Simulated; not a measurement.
Starting geometry of a relaxation of a model of amorphous In11Ga11Zn11O47 on bcc Mo (110), as a machine-learned potential (CHGNet) left it. It is a model cell: composition and starting density were chosen by hand.

```
CELL_PARAMETERS angstrom
      9.48245     0.00000     0.00000
      0.00000     8.94014     0.00000
      0.00000     0.00000    21.06584
ATOMIC_POSITIONS crystal
  Mo 0.99159 0.00534 0.02454
  Mo 0.15450 0.26388 0.00068
  Mo 0.00248 0.50850 0.02392
  Mo 0.16608 0.75295 0.01031
  Mo 0.31584 0.01599 0.01838
  Mo 0.50981 0.25281 0.01812
  Mo 0.33602 0.48764 0.01514
  Mo 0.49782 0.75223 0.01821
  Mo 0.65183 0.98542 0.01914
  Mo 0.83694 0.24448 0.01951
  Mo 0.68173 0.50932 0.01422
  Mo 0.84182 0.76193 0.00765
  Mo 0.16260 0.00355 0.11926
  Mo 0.00031 0.25351 0.12064
  Mo 0.16759 0.50102 0.11961
  Mo 0.99744 0.75077 0.11832
  Mo 0.49263 0.00344 0.12117
  Mo 0.32846 0.25333 0.11724
  Mo 0.50084 0.50075 0.12017
  Mo 0.32911 0.74948 0.11874
  Mo 0.82604 0.99897 0.12143
  Mo 0.66526 0.25356 0.12243
  Mo 0.83078 0.50401 0.12089
  Mo 0.66526 0.74884 0.12007
  Mo 0.99412 0.99927 0.22489
  Mo 0.16479 0.25118 0.22721
  Mo 0.99807 0.50023 0.22636
  Mo 0.16282 0.74932 0.22570
  Mo 0.32742 0.00184 0.22513
  Mo 0.49652 0.25472 0.22958
  Mo 0.33208 0.49873 0.22769
  Mo 0.49418 0.74677 0.22746
  Mo 0.66088 0.00113 0.22571
  Mo 0.82959 0.25332 0.22813
  Mo 0.65942 0.50044 0.23078
  Mo 0.82822 0.74731 0.22801
  Mo 0.15866 0.99586 0.32710
  Mo 0.99748 0.24405 0.33036
  Mo 0.16365 0.49881 0.32842
  Mo 0.99750 0.74731 0.33039
  Mo 0.49220 0.00148 0.32390
  Mo 0.32957 0.24722 0.33770
  Mo 0.48545 0.49977 0.33909
  Mo 0.32328 0.74988 0.33225
  Mo 0.82651 0.99898 0.32608
  Mo 0.66718 0.24435 0.33794
  Mo 0.83448 0.49802 0.33219
  Mo 0.65650 0.75683 0.33467
  In 0.99078 0.97361 0.44054
  In 0.15758 0.62324 0.73843
  In 0.88363 0.34313 0.48309
  In 0.92782 0.34484 0.65887
  In 0.36725 0.23514 0.85863
  In 0.78653 0.04502 0.59165
  In 0.49995 0.30981 0.49055
  In 0.99248 0.96618 0.72621
  In 0.14849 0.60677 0.45854
  In 0.66334 0.21284 0.74095
  In 0.82012 0.63565 0.83541
  Ga 0.17786 0.55514 0.88133
  Ga 0.93744 0.68565 0.60088
  Ga 0.84362 0.00173 0.87551
  Ga 0.45865 0.12201 0.61455
  Ga 0.27055 0.29469 0.70897
  Ga 0.14529 0.22930 0.55886
  Ga 0.01752 0.27647 0.83301
  Ga 0.17844 0.87261 0.57256
  Ga 0.69312 0.30026 0.87498
  Ga 0.68873 0.81929 0.70410
  Ga 0.32117 0.99771 0.43231
  Zn 0.54536 0.90120 0.84603
  Zn 0.19171 0.91969 0.84978
  Zn 0.32544 0.50880 0.59503
  Zn 0.63854 0.99577 0.44084
  Zn 0.36787 0.94345 0.72824
  Zn 0.67456 0.51849 0.60948
  Zn 0.48141 0.78579 0.61510
  Zn 0.46422 0.70355 0.48146
  Zn 0.47937 0.56497 0.76758
  Zn 0.51192 0.59288 0.90589
  Zn 0.81288 0.70769 0.48245
  O  0.26303 0.68965 0.54629
  O  0.02630 0.56013 0.66109
  O  0.01199 0.05388 0.83047
  O  0.10667 0.38900 0.50121
  O  0.83947 0.52349 0.55292
  O  0.16050 0.03849 0.51857
  O  0.83964 0.80555 0.75787
  O  0.50055 0.75776 0.71291
  O  0.37439 0.00613 0.82158
  O  0.60082 0.69176 0.83132
  O  0.33587 0.21385 0.43516
  O  0.68582 0.23961 0.43797
  O  0.13088 0.23595 0.65303
  O  0.64758 0.75550 0.43074
  O  0.34283 0.28427 0.57214
  O  0.85455 0.12807 0.69321
  O  0.83569 0.32812 0.80886
  O  0.79897 0.95216 0.50094
  O  0.84753 0.80670 0.90743
  O  0.45721 0.92637 0.49066
  O  0.51149 0.59952 0.56973
  O  0.16855 0.75843 0.91232
  O  0.71739 0.39825 0.68179
  O  0.30340 0.60526 0.81272
  O  0.02450 0.56586 0.81754
  O  0.54276 0.35276 0.80760
  O  0.35077 0.45692 0.91768
  O  0.32363 0.49060 0.68957
  O  0.43032 0.17234 0.70239
  O  0.61933 0.99021 0.65606
  O  0.71413 0.49489 0.91416
  O  0.08722 0.36163 0.91038
  O  0.84455 0.52981 0.42502
  O  0.19655 0.28562 0.79131
  O  0.54037 0.21480 0.92327
  O  0.24360 0.11288 0.93482
  O  0.02203 0.87751 0.62876
  O  0.60794 0.19342 0.56569
  O  0.75330 0.73646 0.62833
  O  0.33918 0.94733 0.62216
  O  0.17723 0.85986 0.75094
  O  0.93254 0.21821 0.56875
  O  0.00828 0.74943 0.51657
  O  0.47252 0.50655 0.43658
  O  0.69024 0.05170 0.82122
  O  0.54273 0.89158 0.94302
  O  0.83263 0.18156 0.92468
```

Calculation: PBE, scalar-relativistic without spin-orbit coupling (plane waves to 420 eV, PAW). Sampling: a 2×2×1 Γ-centred mesh; Fermi-Dirac width 0.1 eV; no spin polarisation. The cell may change along c alone.

Bonds are counted up to Mo-Mo 3.04 Å, Mo-In 3.08 Å, Mo-Ga 2.86 Å, Mo-Zn 2.86 Å, Mo-O 2.42 Å, In-In 3.12 Å, In-Ga 2.90 Å, In-Zn 2.90 Å, In-O 2.68 Å, Ga-Ga 2.68 Å, Ga-Zn 2.68 Å, Ga-O 2.40 Å, Zn-Zn 2.68 Å, Zn-O 2.38 Å, O-O 1.58 Å. Two cations that share two anions don't count as bonded, nor two that share one unless they lie closer than Mo-Mo 2.95 Å, Mo-In 3.00 Å, Mo-Ga 2.78 Å, Mo-Zn 2.78 Å, In-In 3.04 Å, In-Ga 2.82 Å, In-Zn 2.82 Å, Ga-Ga 2.61 Å, Ga-Zn 2.61 Å, Zn-Zn 2.61 Å.

Question: What does the relaxation do?

Answer: The energy falls by 49 meV/atom in 34 steps, and the largest force component goes from 1.63 to 0.017 eV/Å. The run converged. The volume changes by -2.2 %, to 1746.5 Å³ (the energy change holds a step of up to some meV/atom where a fresh plane-wave basis is taken at the new cell). Stress components of up to 1.2 GPa stay. Mean coordination at one set of cut-offs (metal atoms count anions alone where O, N, F or Cl are present; crystal and film together): Mo 0.33 to 0.54, In 4.82 to 5.09, Ga 4.45 to 4.55, Zn 4.18 to 3.82, O 3.49 to 3.70.

Question: How do the atoms move (Å, apart from the cell's own change and a common shift)?

Answer: 
| atom | dx | dy | dz |
|---|---|---|---|
| O114 | 1.40 | 0.68 | -0.57 |
| O95 | 0.61 | -1.13 | -0.37 |
| O125 | -0.66 | -0.92 | -0.58 |
| O113 | -0.85 | -0.24 | 0.65 |
| O92 | 0.70 | -0.76 | -0.28 |
| O102 | -0.02 | -0.68 | -0.75 |
| O108 | -0.80 | -0.55 | 0.22 |
| Zn78 | 0.39 | -0.32 | -0.59 |
| O128 | -0.48 | -0.45 | 0.20 |
| O101 | 0.33 | -0.53 | 0.26 |
| Ga70 | 0.09 | -0.52 | 0.33 |
| In57 | 0.56 | 0.07 | 0.25 |
| O82 | 0.18 | 0.01 | 0.55 |
| O127 | -0.35 | 0.35 | 0.17 |
| In51 | 0.39 | 0.12 | -0.26 |
| O119 | 0.01 | -0.42 | -0.21 |
| O85 | 0.30 | 0.18 | 0.30 |
| Ga60 | -0.07 | 0.30 | 0.34 |
| O93 | 0.05 | 0.45 | -0.08 |
| O103 | -0.15 | 0.42 | 0.07 |
| Zn77 | -0.13 | -0.01 | -0.40 |
| Zn81 | 0.39 | 0.01 | -0.14 |
| O106 | -0.04 | -0.20 | 0.35 |
| In49 | 0.04 | 0.37 | 0.08 |
| Ga66 | -0.15 | 0.27 | 0.18 |
| O124 | 0.31 | -0.08 | 0.14 |
| Zn76 | -0.08 | 0.00 | -0.34 |
| Zn80 | -0.31 | 0.15 | -0.02 |
| O104 | -0.09 | -0.06 | -0.32 |
| O105 | 0.01 | -0.01 | 0.33 |
| Mo9 | 0.17 | 0.24 | -0.10 |
| O89 | -0.10 | -0.17 | -0.24 |
| Zn74 | 0.12 | -0.27 | 0.10 |
| Zn72 | -0.10 | 0.29 | 0.01 |
| O99 | 0.16 | -0.22 | 0.00 |
| O116 | -0.20 | 0.18 | 0.03 |
| Mo44 | 0.04 | 0.08 | 0.26 |
| O123 | 0.09 | -0.08 | -0.24 |
| Mo7 | -0.01 | 0.26 | -0.05 |
| O86 | 0.07 | 0.02 | -0.25 |
| In50 | -0.09 | -0.13 | 0.21 |
| Mo41 | 0.03 | 0.10 | 0.23 |
| Ga62 | -0.14 | -0.07 | -0.20 |
| Mo10 | 0.08 | 0.16 | -0.18 |
| Zn75 | -0.10 | -0.22 | -0.06 |
| O118 | -0.23 | 0.06 | 0.02 |
| O126 | -0.19 | 0.14 | 0.00 |
| Ga68 | -0.19 | -0.10 | -0.08 |
| Mo2 | 0.23 | 0.00 | 0.01 |
| Mo43 | -0.02 | 0.19 | -0.12 |
| Mo5 | 0.14 | 0.00 | -0.18 |
| O83 | -0.16 | -0.02 | 0.15 |
| O87 | 0.18 | -0.11 | -0.06 |
| Mo40 | 0.03 | 0.22 | -0.02 |
| O120 | -0.14 | -0.08 | -0.15 |
| In59 | -0.16 | -0.10 | 0.12 |
| O111 | 0.10 | 0.06 | 0.18 |
| In52 | -0.03 | -0.01 | -0.21 |
| Zn73 | 0.08 | -0.19 | 0.06 |
| Mo46 | 0.12 | 0.15 | 0.09 |
| Mo39 | -0.15 | 0.08 | 0.12 |
| O84 | -0.15 | 0.15 | 0.00 |
| O122 | -0.14 | -0.13 | 0.07 |
| O96 | 0.12 | -0.16 | 0.00 |
| O98 | -0.15 | 0.12 | 0.04 |
| O115 | -0.18 | 0.06 | 0.04 |
| Zn71 | -0.14 | 0.07 | 0.12 |
| In58 | -0.08 | 0.02 | -0.17 |
| Ga67 | -0.10 | -0.04 | 0.16 |
| Mo47 | -0.04 | 0.11 | 0.15 |
| Mo3 | -0.01 | 0.09 | -0.16 |
| Mo32 | 0.05 | 0.16 | 0.03 |
| O88 | -0.15 | -0.02 | 0.09 |
| Mo6 | -0.04 | 0.16 | 0.00 |
| Ga69 | -0.11 | -0.11 | -0.05 |
| O112 | -0.06 | -0.15 | 0.03 |
| O117 | -0.12 | -0.06 | -0.09 |
| O109 | -0.09 | -0.03 | 0.13 |
| Mo38 | 0.00 | 0.08 | 0.14 |
| O100 | -0.15 | 0.03 | 0.04 |
| O90 | -0.07 | 0.03 | -0.14 |
| O121 | -0.08 | 0.05 | 0.12 |
| Mo21 | 0.07 | 0.13 | -0.05 |
| Mo42 | -0.01 | 0.12 | 0.09 |
| Mo33 | 0.03 | 0.14 | 0.03 |
| Mo25 | 0.04 | 0.14 | 0.00 |
| Mo48 | 0.08 | 0.12 | 0.01 |
| O91 | -0.14 | 0.05 | 0.01 |
| O107 | -0.12 | 0.02 | -0.08 |
| Mo20 | 0.06 | 0.13 | 0.04 |
| Mo29 | 0.04 | 0.11 | 0.08 |
| Mo37 | 0.03 | 0.11 | 0.08 |
| In53 | -0.11 | 0.03 | -0.08 |
| Mo17 | 0.08 | 0.11 | 0.00 |
| Ga65 | 0.12 | -0.05 | 0.00 |
| Ga63 | 0.07 | -0.11 | 0.04 |
| Mo19 | -0.02 | 0.10 | 0.08 |
| In54 | 0.09 | -0.09 | 0.02 |
| Mo31 | 0.00 | 0.11 | 0.07 |
| Mo1 | 0.12 | -0.01 | -0.04 |
| Mo45 | 0.01 | 0.09 | 0.08 |
| Mo11 | -0.09 | 0.06 | -0.06 |
| Mo24 | 0.02 | 0.12 | 0.01 |
| Mo16 | 0.04 | 0.09 | 0.06 |
| Mo22 | 0.04 | 0.10 | -0.03 |
| Mo18 | 0.03 | 0.09 | 0.06 |
| In55 | 0.05 | -0.10 | 0.01 |
| In56 | -0.09 | 0.00 | 0.06 |
| Mo34 | 0.03 | 0.11 | 0.00 |
| Mo36 | 0.03 | 0.10 | 0.01 |
| Mo26 | 0.02 | 0.11 | 0.01 |
| Mo28 | 0.03 | 0.09 | 0.04 |
| Mo14 | 0.01 | 0.10 | -0.04 |
| Mo27 | 0.00 | 0.09 | 0.05 |
| Zn79 | -0.09 | -0.03 | -0.04 |
| Mo13 | 0.06 | 0.08 | -0.01 |
| Mo15 | -0.02 | 0.09 | -0.03 |
| O97 | 0.05 | 0.09 | -0.01 |
| Mo35 | 0.05 | 0.08 | 0.01 |
| Ga64 | -0.05 | -0.07 | 0.02 |
| Mo30 | 0.01 | 0.07 | 0.05 |
| Mo23 | 0.02 | 0.08 | -0.03 |
| O94 | -0.02 | -0.08 | -0.02 |
| Mo8 | 0.04 | 0.07 | 0.01 |
| Ga61 | -0.04 | -0.06 | 0.03 |
| Mo12 | -0.07 | -0.01 | 0.01 |
| O110 | 0.01 | 0.07 | 0.00 |
| Mo4 | 0.04 | 0.04 | -0.04 |
